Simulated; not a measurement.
**Step by step: reaction energy**

Subject: the reaction energy. Reaction: 6 B (R-3m) + Ca (fcc) → CaB6 (Pm-3m). The sign is products less reactants.

CaB6 (Pm-3m), 56 atoms in the cell, the relaxed perfect crystal repeated, atoms not moved again. Conventional cell: a = b = c = 4.1477 Å, α = β = γ = 90.00°.

The program with PAW potentials; structures come from PBE relaxations, nuclei static, no net charge. The program runs with its default PAW set. Other levels take these structures. The lattices are those relaxed with PBE, so at other levels the solids can be strained. A dispersion term (D3(BJ), or D4 for r2SCAN) was computed beside these levels and is taken off wherever the name lacks it.

Total energies of the cells in eV, at zero smearing width. They compare only within one column; the weights balance every element.

```csv
cell,atoms,weight,r2SCAN
CaB6 (Pm-3m),56,+1,-22114.65356
B (R-3m),12,−4,-1878.64446
Ca (fcc),1,−8,-1821.67356
```

r2SCAN: (-22114.65356) − 4 × (-1878.64446) − 8 × (-1821.67356) = -26.687 eV; dividing by 8 gives -3.34 eV.

What follows from the r2SCAN value: Per mole of the reaction as written, -3.336 eV × 96.485 = -321.9 kJ.
